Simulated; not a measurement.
**VN: response to strain**

The reference is VN in the rock salt structure (space group Fm-3m, No. 225; a = 4.118 Å; relaxed with 0.1 eV smearing). Axes: x, y, z lie along the cube axes.

Strains are applied to the cell and any free atomic positions relax; under biaxial strain the out-of-plane vector relaxes too.

Method: PBE, PAW, 420 eV (no SOC).

Candidates:
(a) biaxial strain +2.27 %, plane normal [111], relaxed out of plane
(b) biaxial strain +0.52 %, plane normal [110], relaxed out of plane
(c) biaxial strain −4.84 %, plane normal [001], relaxed out of plane
(d) biaxial strain −1.44 %, plane normal [001], relaxed out of plane
(e) isotropic strain +2.08 %

Notes on the quantities. energy relative to the base: free energy F.

### Question
Order them by energy relative to the base, lowest first.

### Answer
(b) biaxial strain +0.52 %, plane normal [110], relaxed out of plane (+0.8 meV/atom), (d) biaxial strain −1.44 %, plane normal [001], relaxed out of plane (+8.2 meV/atom), (a) biaxial strain +2.27 %, plane normal [111], relaxed out of plane (+13 meV/atom), (e) isotropic strain +2.08 % (+31 meV/atom), (c) biaxial strain −4.84 %, plane normal [001], relaxed out of plane (+106 meV/atom)

A biaxial case was relaxed in a doubled cell and then solved in the primitive one. Whether these cells are dynamically stable was not tested. Starting moments died away, wholly or in part, for the base; another magnetic solution may exist. All final runs are without spin polarisation.
